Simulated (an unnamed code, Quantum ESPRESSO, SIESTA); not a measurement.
One structure in several programs: KHF2 (I4/mcm, 8 atoms in the cell)

Self-consistent single point.

```xyz
8
Lattice="-2.7995 2.7995 3.3528 2.7995 -2.7995 3.3528 2.7995 2.7995 -3.3528" Properties=species:S:1:pos:R:3 pbc="T T T"
K      0.0000     0.0000     5.0293
K      0.0000     0.0000     1.6764
H      0.0000     2.7995     0.0000
H      2.7995     0.0000     0.0000
F      1.9929    -0.8066     3.3528
F      0.8066     3.6060     0.0000
F      0.8066     1.9929     3.3528
F      1.9929     0.8066     0.0000
```

Shared settings, as the unnamed code writes them: kpoints.mp_grid.grid = 7 7 7; scf.occupations.method = fermi_dirac; scf.occupations.width = 0.05 eV. Potentials and cutoffs stand in the table.

```json
[
 {"code": "Quantum ESPRESSO", "model": "PBEsol, SSSP 1.1.2 efficiency (PBE) pseudopotentials", "pressure (GPa)": "0.85", "largest force (eV/Å)": "0.187", "gap on the mesh (eV)": "7.119", "cutoff": "55 Ry"},
 {"code": "SIESTA", "model": "GGA PBEsol, numerical atomic orbitals DZP, PseudoDojo PBEsol standard norm-conserving potentials (rewritten from UPF to PSML)", "pressure (GPa)": "-0.74", "largest force (eV/Å)": "0.230", "gap on the mesh (eV)": "6.900", "cutoff": "grid 400 Ry"},
 {"code": "unnamed code", "model": "PBEsol, PAW files made with PBE", "pressure (GPa)": "0.20", "largest force (eV/Å)": "0.099", "gap on the mesh (eV)": "7.164", "cutoff": "default"}
]
```

Gaps are read on the mesh.

The spread over the programs that give each value: pressure within 1.59 GPa; gap on the mesh within 0.264 eV.

SIESTA uses small atom-centred bases, whose incompleteness enters pressures, forces and empty levels differently from a plane-wave cutoff. The unnamed code's pressure is given at a fixed set of plane waves, as the other plane-wave codes print theirs; with its correction for the finite basis it is 0.72 GPa (the shift shows how far the cutoff is from converged). In the pressure, SIESTA lies more than 1 GPa from the median of the plane-wave programs. In the gap, SIESTA (by 0.242) lies more than 0.12 eV from the median of the plane-wave programs.

The starting cell comes from a database of computed structures (which also holds hypothetical and non-ambient phases and stackings), without a prior relaxation at this level.

Left out of this page: ABINIT (with a known weakness of the program); CP2K (unsound by tests on forces, stress, charge or solver warnings).

Keys are those of the unnamed code.
